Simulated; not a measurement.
Structures of equal composition on the (100) surface of rock-salt TaC: V on all Ta sites of the second plane; V on all Ta sites of the top plane. The slabs share one bottom face, and each structure is named by its start. These are constructed structures in small cells; real faces may alloy, dewet or reconstruct in larger ones, and not all known structures of the face are among them. Slabs of six atomic planes, the V-bearing one included, Fermi-Dirac smearing of 0.1 eV. Bottom of the slabs: a bare face, its two planes held. Relaxed from the named starts with such symmetry as they have, on meshes of like density; energies extrapolated to zero smearing; no spin-orbit coupling, no U. Spin-polarised runs, if any, are marked in brackets, and their order is one that fits the cell; the others ran without spin.

Host crystal: rock-salt TaC, a metal or without a clear band gap (PBE).

Calculation: PBE (plane waves to 420 eV, PAW).

### Question
Rank these by energy per 1x1 cell (lowest first), as PBE gives it.

### Answer
V on all Ta sites of the second plane (0.000 eV [spin start, no net moment]), V on all Ta sites of the top plane (0.480 eV [spin start, no net moment])
